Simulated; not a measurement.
Defect: interstitial O in Nb2O5 (C2/c), charge state -2. Level of theory: PBE, PAW (plane waves to 420 eV).

112-site cell at the relaxed PBE lattice, the Γ point alone, smearing 0.01 eV, spin-restricted, no finite-size correction. Static, classical nuclei. The charge state is imposed; whether it is stable for some Fermi level was not computed. Sites that were not tried may lie lower.

Barriers: single points on a 2×2×2 k-point mesh shifted by half a step at the bands' geometries.

The step: several atoms move together, O the farthest; the atom moves 1.25 Å along (-0.09, -0.07, 0.01) of the unit cell; the moving atom starts with neighbours Nb at 1.97, Nb at 2.02; O at 2.25, O at 2.28, O at 2.31 Å and ends with Nb at 1.97, Nb at 2.02; O at 2.25, O at 2.28, O at 2.31 Å.

What is the computed migration barrier of this step (PBE, PAW)?

0.57 eV, the same both ways. At the saddle the moving atom has neighbours Nb at 1.83, Nb at 2.28; O at 2.32, O at 2.36 Å. The saddle point's order was not checked.
